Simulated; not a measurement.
**TaS2: Ta on a S site (antisite), symmetric start**

Take a 12-atom supercell of TaS$_{2}$ in the CdI2 type structure (space group P-3m1, No. 164; a = 3.329 Å, c = 5.785 Å; layered, stacked along the Cartesian z axis) at its relaxed geometry as the base.

It is then changed as follows: a neutral Ta on a S site (antisite), symmetric start, atoms relaxed at fixed cell.

Computed with PBE-D3(BJ), scalar-relativistic without spin-orbit coupling. Settings: 7×7×7 k-points, 0.05 eV Fermi–Dirac smearing.

```tsv
quantity	base	changed	shift
pressure	0.0 GPa	-5.0 GPa	-5.0 GPa
energy gained by relaxation	–	2.83 eV	–
largest displacement of a host atom from its site in the perfect cell	–	0.31 Å	–
```

Final structure:

```
Ta5S7
1.0
    6.65765     0.00000     0.00000
   -3.32882     5.76569     0.00000
   -1.66441    -2.88285     5.78549
Ta S
5 7
Cartesian
  0.05883  -0.04100   0.02203
 -1.66296   2.88201  -0.30886
  3.43529  -0.06147  -0.03576
  1.72934   2.85240   0.02203
 -0.76196   2.36182   2.16352
 -1.56111   4.67163   1.51333
  3.49576   1.89899   1.51333
  1.72644   4.76893   1.59582
  1.56344   1.01925   4.15646
  3.44053  -2.02422   4.11194
 -1.51995   0.91537   4.11194
  0.04283  -1.94663   4.27613
```

The cell is small, so the values are those of an ordered compound at a high defect concentration; dilute-limit values will differ. The defect started on the symmetric site and kept its symmetry, so it may sit on a saddle. The final runs are not spin-polarised. An odd electron count without spin: Ta5S7. The defect cell is not spin-polarised.
